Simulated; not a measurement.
Functionals compared on the (0001) surface of MgB2 in its 1x1 cell (cut with top plane Mg, bottom plane Mg), outermost plane spacing 1.76 Å in the ideal cut (one of several cuts of this face), with 1 Mg a cell over the bulk's ratio, in the program (plane waves, PAW). The structure was relaxed with PBE; the other rows are single points on it. Cutoff 420 eV (500 eV for r2SCAN).

Set-up: 10 atoms, B6Mg4, 10.6 Å thick at the start; mesh 14x14x1; 0.1 eV smearing; dipole correction on; all atoms relaxed; start symmetry kept, larger cells not searched; no spin, no spin-orbit, no U. These notes are the PBE run's.

```json
[
 {"functional": "PBE", "work function of the top face (eV)": "4.21", "rough cost of the single point": "–"},
 {"functional": "LDA", "work function of the top face (eV)": "4.33", "rough cost of the single point": "about 18 core-seconds (a rough figure)"},
 {"functional": "PBEsol", "work function of the top face (eV)": "4.25", "rough cost of the single point": "roughly 19 core-seconds"},
 {"functional": "RPBE", "work function of the top face (eV)": "?", "rough cost of the single point": "roughly 18 core-seconds"},
 {"functional": "r2SCAN", "work function of the top face (eV)": "4.30", "rough cost of the single point": "about 30 core-seconds (a rough figure)"}
]
```

Complete the blanks.


- RPBE, work function of the top face (eV): 4.15

The program is a code for electronic structure.
